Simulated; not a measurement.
A working input for a (100) slab of Os (cut from a parent of space group no. 194; 16 atoms in the cell) (DFT, PBE, plane waves, PAW files):

Input:
```yaml
# Os
crystal:
  lattice:
    - [2.763848, 0.000000, 0.000000]
    - [0.000000, 8.892699, 0.000000]
    - [0.000000, 0.000000, 22.646700]
  atoms:
    - { symbol: Os, position: [0.909091, 0.000000, 0.343807] }
    - { symbol: Os, position: [0.909091, 0.500000, 0.343807] }
    - { symbol: Os, position: [0.409091, 0.250000, 0.378514] }
    - { symbol: Os, position: [0.409091, 0.750000, 0.309096] }
    - { symbol: Os, position: [0.409091, 0.000000, 0.447933] }
    - { symbol: Os, position: [0.409091, 0.500000, 0.447933] }
    - { symbol: Os, position: [0.909091, 0.250000, 0.482644] }
    - { symbol: Os, position: [0.909091, 0.750000, 0.413226] }
    - { symbol: Os, position: [0.909091, 0.000000, 0.552063] }
    - { symbol: Os, position: [0.909091, 0.500000, 0.552063] }
    - { symbol: Os, position: [0.409091, 0.250000, 0.586774] }
    - { symbol: Os, position: [0.409091, 0.750000, 0.517356] }
    - { symbol: Os, position: [0.409091, 0.000000, 0.656193] }
    - { symbol: Os, position: [0.409091, 0.500000, 0.656193] }
    - { symbol: Os, position: [0.909091, 0.250000, 0.690904] }
    - { symbol: Os, position: [0.909091, 0.750000, 0.621486] }
kpoints:
  mp_grid: { grid: [9, 3, 1] }
hamiltonian:
  xc: pbe
  pseudopotentials: { paw: { folder: ./paw }, kind: paw }
scf:
  occupations: { method: cold, width: 0.1 }
output:
  forces: true
  eigenvalues: true
  stress: true
```

The run converged in 11 iterations: free energy E − TS (on the zero of these files) -182163.2974 eV; Fermi level (on the code's own zero) 7.38 eV; pressure averaged over the cell with its vacuum -6.90 GPa; largest force (vector length) 1.844 eV/Å. Each of these slips is then made, one at a time:

(1)
```diff
-  xc: pbe
+  xc: pw91
```

(2)
```diff
-    - [0.000000, 0.000000, 22.646700]
+    - [2.763848, 8.892699, 0.000000]
```

### Question
How does each altered input end?

### Answer

(1) A value that the program does not know. The program stopped before any SCF iteration.
```
Error: YAML parse error: error: line 27 column 7: hamiltonian.xc: unknown variant `pw91`, expected one of `lda`, `lda-pw`, `pw92`, `pbe`, `pbesol`, `rpbe`, `revpbe`, `blyp`, `pbe0`, `revpbe0`, `b3lyp`, `b3lyp5`, `hse06`, `wpbeh`, `hiss`, `lc_wpbe`, `cam_b3lyp`, `hf`, `r2scan`, `r2scanh`, `r2scan0`, `r2scan50`
  --> <input>:27:7
   |
25 | [...]
```

(2) Linearly dependent lattice vectors. The program stopped before any SCF iteration, with the message: Error: invalid value for `crystal.lattice`: the lattice is degenerate (Ω = 0 Å³): its volume is under 1e-10 Å³.

The starting cell was generated: these elements placed on a structure prototype, without a prior relaxation; it need not be a known phase or ordering of this composition. The slab is cut from that crystal, and its faces are unrelaxed. Its lattice was rescaled in the plane by a random factor within 2.5 % of one. Spin polarisation is off. In the base run, forces exceed 1 eV/Å.

Left out of this page: 3 runs of the series outside the window shown, repeating another row's setting, or not comparable.
